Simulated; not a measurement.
Worked example: relaxation of cell and atoms of AlNi₃ (Pm-3m, 4 atoms in the cell).

Level of theory: PBE, PAW files (plane waves).

```xyz
4
Lattice="3.5259 0.0000 0.0000 0.0000 3.5259 0.0000 0.0000 0.0000 3.5259" Properties=species:S:1:pos:R:3 pbc="T T T"
Al     0.0000     0.0000     0.0000
Ni     0.0000     1.7629     1.7629
Ni     1.7629     0.0000     1.7629
Ni     1.7629     1.7629     0.0000
```
Moments meant for the start (each program seeds them in its own way; μB, in the order of the atoms Al Ni Ni Ni): 0.0 2.0 2.0 2.0.

Reference input (self-consistent single point, DFT, PBE, plane waves, PAW files): basis.ecutwfc = 420 eV; kpoints.mp_grid.grid = 8 8 8; hamiltonian.xc = pbe; hamiltonian.pseudopotentials = {kind: paw} (the program's default PAW files); magnetization.spin_polarized = true; scf.occupations.method = fermi_dirac; scf.occupations.width = 0.1 eV. This run's input differs from it in these lines:

```diff
@@ -26,2 +26,4 @@
     width: 0.1
+relax:
+  cell: {}
 output:
```

Output, abridged:

```
   [... SCF lines of the steps left out ...]
relax step   1: F+E_penalty+E_count = -18058.43409737 eV  Δ(F+E_penalty+E_count) = +0.000e0 eV  max|allowed force component| = 2.196e-28 eV/Å  Δτ_max = 0.0000 Å  P = +6.829 GPa  Ω = 43.833 Å³  (17 SCF iters, dr2 threshold 1.00e-7 eV, accepted)
relax step   2: F+E_penalty+E_count = -18058.45817368 eV  Δ(F+E_penalty+E_count) = -2.408e-2 eV  max|allowed force component| = 1.762e-29 eV/Å  Δτ_max = 0.0000 Å  P = +3.233 GPa  Ω = 44.617 Å³  energy of the carried Pulay correction = -4.212e-4 eV  [...]
   [... lines left out ...]
relax step   4: F+E_penalty+E_count = -18058.46548285 eV  Δ(F+E_penalty+E_count) = -2.965e-6 eV  max|allowed force component| = 1.666e-29 eV/Å  Δτ_max = 0.0000 Å  P = +0.001 GPa  Ω = 45.394 Å³  energy of the carried Pulay correction = -8.309e-4 eV  [...]
relax step   5: F+E_penalty+E_count = -18058.46624085 eV  Δ(F+E_penalty+E_count) = -7.580e-4 eV  max|allowed force component| = 1.032e-29 eV/Å  Δτ_max = 0.0000 Å  P = -0.012 GPa  Ω = 45.394 Å³  stress off target by 1.20e-2 GPa  SCF on the basis [...]
basis re-selected at this cell: Δ(F+E_penalty+E_count) = -7.580e-4 eV, ΔP = -0.013 GPa vs the last step
the relaxation is at rest under the 48 symmetry operations that the run kept from its start: a minimum is not shown …
the relaxation's final electronic state is not compared with the one that a single-point calculation of its input finds at the relaxed geometry …
Magnetization: 0.3593 μB (28.6797 up, 28.3203 down)
   [... lines left out ...]
Absolute magnetization: 0.4486 μB (∫|ρ↑−ρ↓|, with the PAW one-centre terms)
Free energy (F): -18058.466241 eV
Fermi energy:    15.554449 eV
  cell:  # Å, volume = 45.3936 Å³
   [... lines left out ...]
    - [-2.332180792031418e-35, 3.5672329281653194, 9.629649721936178e-35]
    - [-1.564818079814629e-34, 0.0, 3.5672329281653194]
  atoms:
    - { symbol: Al, position: [1.5931667524519091e-34, 2.7311430042047284e-35, 3.186333504894959e-35] }
    - { symbol: Ni, position: [-2.4125096537098916e-34, 0.5, 0.5] }
    - { symbol: Ni, position: [0.5, -8.193429012606733e-35, 0.5] }
    - { symbol: Ni, position: [0.5, 0.5, -4.5519050069478565e-36] }
```

The run converged. 

Summary of the result:
Free energy E − TS (on the zero of these files): -18058.4662 eV
Fermi level (on the code's own zero): 15.55 eV
Pressure: -0.01 GPa
Size of the cell's spin moment: 0.36 μB
Final cell: a = b = c = 3.567 Å, α = β = γ = 90.00°
Final volume per atom: 11.35 Å³
Relaxation steps: 5

The starting cell comes from a database of computed structures (which also holds hypothetical and non-ambient phases and stackings), without a prior relaxation at this level. Its lattice was rescaled by a random factor within 2.5 % of one. The moments shrank to a small part of their start: AlNi₃ is a weak itinerant ferromagnet. Its small moment is sensitive to smearing, k-mesh and volume, and the Fermi–Dirac width of 0.1 eV used here tends to lower it, so 0.36 μB is not a converged ground-state moment. The program warned that a starting moment was not kept. The relaxation keeps the symmetry of its start, so its end need not be a minimum. The program's pressure includes its estimate of the finite-basis (Pulay) stress.

Cost on one core of a shared machine: roughly 60 s.

Keys are those of the program.
